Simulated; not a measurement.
## What biaxial strain −3.27 %, plane normal [001], relaxed out of plane does to RbOH

Consider RbOH (space group P2_1/m, No. 11; a cell from a computed database, its experimental status unchecked).

```
RbOH
1.0
    4.14705     0.00000     0.00000
    0.00000     4.11872     0.00000
   -1.48632     0.00000     5.77018
Rb H O
2 2 2
Direct
  0.17430   0.25000   0.28989
  0.82570   0.75000   0.71011
  0.47489   0.25000   0.92200
  0.52511   0.75000   0.07800
  0.32558   0.25000   0.76726
  0.67442   0.75000   0.23274
```

Cartesian axes are those of the cell as printed.

Perturbation: compressive biaxial strain of 3.27 % in the plane normal to [001], as in epitaxy on a mismatched substrate; the out-of-plane cell vector and the atoms relax.

Method: PBEsol, PAW, cutoff 420 eV, no spin-orbit coupling. k-mesh 8×8×6 (Γ-centred); smearing 0.05 eV (Fermi–Dirac).

| quantity | base | changed | shift |
|---|---|---|---|
| volume per atom | 16.43 Å³ | 15.71 Å³ | -0.72 Å³ |
| space group | P2_1/m (No. 11) | P2_1/m (No. 11) | – |
| shortest interatomic distance | 0.974 Å | 0.974 Å | 0.000 Å |
| pressure (mean of the normal stresses, compression positive) | 0.00 GPa | 1.39 GPa | +1.39 GPa |
| band gap | 3.20 eV | 3.25 eV | +0.045 eV |
| gap character | indirect, B → Γ | indirect, B → Γ | – |
| smallest direct gap | 3.27 eV | 3.34 eV | +0.07 eV |
| width of the top valence band | 0.59 eV | 0.68 eV | +0.09 eV |
| out-of-plane strain | – | +2.21 % | – |
| ratio −ε⊥/ε∥ | – | 0.68 | – |
| mean in-plane stress (compression positive) | – | +2.1 GPa | – |

Final structure (turned so that z lies along the plane normal):

```
RbOH
1.0
    3.98404     0.00000     0.00000
    0.00000     4.01137     0.02429
    0.00000     1.47320     5.90675
Rb H O
2 2 2
Direct
  0.25000   0.82529   0.29560
  0.75000   0.17471   0.70440
  0.25000   0.52233   0.92551
  0.75000   0.47767   0.07449
  0.25000   0.66332   0.77014
  0.75000   0.33668   0.22986
```

No phonon test of stability was made.
